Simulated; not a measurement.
Structure of liquid or glassy (it is in mid-quench) B$_{24}$Te$_{80}$ (periodic cell): The frame is taken from the quench, at a set temperature of 942 K (mean kinetic temperature of the ramp that ends there 1042 K), run with the CHGNet potential and a short-range wall. The volume is set by the preparation, not predicted. It is a model cell: composition and starting density were chosen by hand, and all elements were melted together. Levels lie close to the Fermi energy in this frame, and no moments were tried. The stretch lasted under a few ps.

```
B3Te10
1.0
   14.29923     0.00000     0.00000
    0.00000    14.29923     0.00000
    0.00000     0.00000    14.29923
B Te
24 80
Direct
  0.57139   0.62307   0.70354
  0.79522   0.17928   0.45851
  0.71955   0.22674   0.11085
  0.90308   0.15977   0.78545
  0.94804   0.33560   0.70578
  0.92151   0.64450   0.97711
  0.14408   0.87248   0.44594
  0.86741   0.27943   0.76986
  0.45190   0.82788   0.12492
  0.86091   0.73856   0.97625
  0.51958   0.73049   0.70500
  0.96425   0.44869   0.87674
  0.02725   0.62479   0.91905
  0.88487   0.05215   0.82150
  0.08839   0.70105   0.85154
  0.96340   0.35203   0.81405
  0.54232   0.83479   0.56077
  0.12760   0.60641   0.45838
  0.83330   0.85464   0.95743
  0.87828   0.82301   0.07638
  0.47168   0.19540   0.82535
  0.84312   0.20363   0.34510
  0.04507   0.28745   0.64786
  0.41985   0.08840   0.87408
  0.11230   0.50049   0.89888
  0.94516   0.44901   0.61730
  0.11934   0.80817   0.96381
  0.15432   0.59016   0.60340
  0.61373   0.55562   0.02113
  0.34288   0.17178   0.17786
  0.38436   0.82250   0.27083
  0.01509   0.30020   0.50134
  0.68094   0.47553   0.44215
  0.20311   0.27502   0.05148
  0.75193   0.08009   0.76610
  0.54485   0.94626   0.16458
  0.30116   0.50356   0.74211
  0.66853   0.12393   0.39954
  0.63076   0.85821   0.69568
  0.87055   0.34579   0.31168
  0.53398   0.53166   0.57885
  0.46785   0.64465   0.36031
  0.33917   0.50987   0.95224
  0.55112   0.32025   0.88754
  0.82102   0.69580   0.54681
  0.77636   0.36106   0.04153
  0.82819   0.67383   0.35734
  0.27368   0.67453   0.09776
  0.44677   0.19930   0.42918
  0.91919   0.54827   0.08283
  0.08998   0.90169   0.57737
  0.22931   0.49093   0.15015
  0.17477   0.34998   0.70375
  0.68542   0.52651   0.20198
  0.07072   0.15395   0.12109
  0.42369   0.75458   0.59227
  0.94928   0.25723   0.92861
  0.74162   0.74941   0.90144
  0.00186   0.80658   0.37848
  0.62038   0.31681   0.18454
  0.18938   0.16898   0.37311
  0.98924   0.73055   0.71084
  0.47899   0.98098   0.58811
  0.40810   0.01095   0.32118
  0.14877   0.97606   0.32124
  0.93150   0.92466   0.78366
  0.79278   0.89976   0.38693
  0.26482   0.31222   0.51730
  0.50445   0.39088   0.38006
  0.20653   0.73437   0.39062
  0.72327   0.31348   0.75267
  0.93867   0.10446   0.39448
  0.54838   0.14048   0.69773
  0.47432   0.50027   0.21231
  0.64820   0.09119   0.06322
  0.73309   0.64728   0.70978
  0.33467   0.08067   0.99507
  0.42343   0.74585   0.81626
  0.81816   0.13445   0.18776
  0.28471   0.91268   0.54785
  0.99960   0.83138   0.15343
  0.53128   0.99003   0.89991
  0.10956   0.66848   0.20980
  0.01242   0.13276   0.67582
  0.17441   0.94786   0.13075
  0.03713   0.31619   0.20863
  0.57249   0.75294   0.07616
  0.33186   0.00400   0.76004
  0.44293   0.30726   0.05019
  0.21257   0.68509   0.79980
  0.82776   0.51591   0.86297
  0.87035   0.97876   0.03767
  0.51686   0.33412   0.60928
  0.36099   0.30033   0.79253
  0.13756   0.04371   0.80376
  0.22058   0.12491   0.55823
  0.52957   0.52596   0.81969
  0.24053   0.50232   0.41849
  0.39283   0.84256   0.99622
  0.59312   0.75851   0.44365
  0.84703   0.04584   0.55208
  0.72962   0.30066   0.53518
  0.74991   0.80058   0.17622
  0.04413   0.48658   0.42263
```

The numbers are results of PBE, scalar-relativistic without spin-orbit coupling, PAW (unnamed code default set, large-core Te) (plane waves to 420 eV), not measurements. Sampling: the zone centre alone; Fermi-Dirac width 0.1 eV; no spin polarisation. One k-point is coarse where levels lie close to the Fermi energy, as here: forces can move by some tenths of an eV/Å on a denser mesh.

Problem. What static pressure (without the ions' kinetic part) does the frame have on this sampling and cutoff?

Solution. 5.26 GPa

Problem. Give the forces on the atoms.

Solution. 
| atom | Fx | Fy | Fz |
|---|---|---|---|
| B1 | 0.48 | 0.25 | -0.23 |
| B2 | -0.09 | 0.11 | -0.24 |
| B3 | 0.70 | 0.38 | -0.21 |
| B4 | -0.30 | 0.93 | 0.27 |
| B5 | 1.16 | -1.35 | -0.57 |
| B6 | 1.34 | -0.15 | -1.73 |
| B7 | 0.77 | -0.61 | -1.59 |
| B8 | 1.22 | -1.94 | 0.77 |
| B9 | 0.03 | 0.21 | 2.68 |
| B10 | 1.63 | 1.25 | 1.72 |
| B11 | 2.14 | -0.22 | 0.45 |
| B12 | 0.86 | -0.41 | -0.91 |
| B13 | -0.89 | 1.32 | -0.33 |
| B14 | 0.53 | 1.74 | 0.74 |
| B15 | -4.77 | 0.44 | 1.48 |
| B16 | -0.29 | 1.06 | 1.62 |
| B17 | 1.11 | 1.34 | 0.34 |
| B18 | 0.84 | 1.49 | -0.68 |
| B19 | 0.83 | -0.24 | 0.37 |
| B20 | -2.61 | -0.82 | -1.85 |
| B21 | -0.27 | -1.98 | 0.19 |
| B22 | -1.31 | -0.10 | 0.29 |
| B23 | -1.04 | -0.65 | 1.48 |
| B24 | 1.19 | 1.82 | -1.40 |
| Te25 | -1.37 | -1.07 | 0.76 |
| Te26 | -1.33 | 1.95 | -0.77 |
| Te27 | -0.06 | 0.20 | -0.28 |
| Te28 | -0.57 | 0.74 | 1.56 |
| Te29 | 0.07 | -0.32 | -0.77 |
| Te30 | -0.17 | -0.26 | 0.97 |
| Te31 | -0.33 | -0.88 | -1.22 |
| Te32 | 0.04 | -0.86 | -0.88 |
| Te33 | 0.74 | 0.54 | -0.70 |
| Te34 | 0.67 | 0.47 | -0.44 |
| Te35 | -1.54 | 0.38 | -0.06 |
| Te36 | 0.38 | 0.78 | 1.08 |
| Te37 | 1.47 | 0.82 | 0.04 |
| Te38 | -1.61 | -0.72 | -0.95 |
| Te39 | 0.09 | -0.63 | -0.22 |
| Te40 | -0.59 | 1.04 | -0.12 |
| Te41 | -0.38 | 0.70 | 0.03 |
| Te42 | -1.16 | -0.76 | -0.49 |
| Te43 | 0.24 | 0.02 | 0.35 |
| Te44 | 0.40 | -1.26 | 0.17 |
| Te45 | 0.69 | 0.36 | 0.14 |
| Te46 | -0.22 | -0.70 | -0.51 |
| Te47 | -0.08 | -0.48 | -1.24 |
| Te48 | 0.05 | 0.17 | -0.46 |
| Te49 | 0.06 | -0.39 | -0.01 |
| Te50 | 0.02 | -1.29 | 2.29 |
| Te51 | -1.17 | 0.31 | 1.36 |
| Te52 | 0.37 | -0.65 | 0.04 |
| Te53 | -0.51 | -0.85 | -0.03 |
| Te54 | 0.43 | 0.26 | 0.68 |
| Te55 | -0.64 | -1.50 | -0.11 |
| Te56 | -3.01 | -1.77 | -0.47 |
| Te57 | -0.39 | -0.93 | -0.10 |
| Te58 | -2.96 | 0.82 | -0.91 |
| Te59 | -1.46 | 0.12 | 0.39 |
| Te60 | -0.21 | -0.15 | 0.54 |
| Te61 | 0.08 | 0.66 | -0.49 |
| Te62 | 0.49 | -0.90 | -0.13 |
| Te63 | 0.20 | -0.01 | -0.69 |
| Te64 | 0.38 | 1.05 | 0.08 |
| Te65 | -0.60 | 0.15 | 0.47 |
| Te66 | 0.61 | -1.82 | 0.17 |
| Te67 | 0.29 | 0.09 | -0.10 |
| Te68 | 0.46 | 0.38 | 0.03 |
| Te69 | -0.28 | -0.29 | 0.02 |
| Te70 | -0.18 | -0.48 | 0.77 |
| Te71 | -0.41 | 0.51 | 0.24 |
| Te72 | 2.81 | -1.27 | -0.61 |
| Te73 | 0.18 | 1.15 | -0.02 |
| Te74 | -0.44 | 0.11 | -0.47 |
| Te75 | 0.16 | 0.52 | -1.13 |
| Te76 | -0.56 | -0.49 | 0.13 |
| Te77 | -1.58 | -0.48 | 0.73 |
| Te78 | -0.45 | 0.13 | 0.73 |
| Te79 | -0.07 | 0.27 | 1.33 |
| Te80 | 0.31 | 0.45 | -0.07 |
| Te81 | 1.08 | 0.15 | 0.55 |
| Te82 | 1.11 | -0.69 | 0.07 |
| Te83 | -0.70 | -0.79 | 0.29 |
| Te84 | 0.47 | 0.30 | -0.14 |
| Te85 | 1.22 | 0.37 | -0.59 |
| Te86 | 0.26 | 1.52 | 0.37 |
| Te87 | 1.36 | -1.11 | -0.54 |
| Te88 | -0.32 | 0.35 | 0.62 |
| Te89 | -0.33 | 0.45 | 0.44 |
| Te90 | 4.22 | 0.36 | -2.05 |
| Te91 | 0.35 | 0.04 | 0.35 |
| Te92 | -0.06 | 0.06 | -0.94 |
| Te93 | -0.31 | -0.38 | 0.34 |
| Te94 | -0.35 | 0.22 | 0.15 |
| Te95 | 0.51 | -0.59 | 0.57 |
| Te96 | 0.39 | -0.93 | 0.64 |
| Te97 | -0.20 | 0.71 | 0.05 |
| Te98 | 0.94 | -0.32 | -0.76 |
| Te99 | -2.13 | 0.87 | -1.77 |
| Te100 | 2.36 | 1.08 | -0.33 |
| Te101 | -0.82 | -0.04 | 0.32 |
| Te102 | 0.27 | -0.02 | 0.58 |
| Te103 | 0.71 | -0.26 | 0.63 |
| Te104 | -0.61 | 0.78 | -2.17 |
(forces in eV/Å)
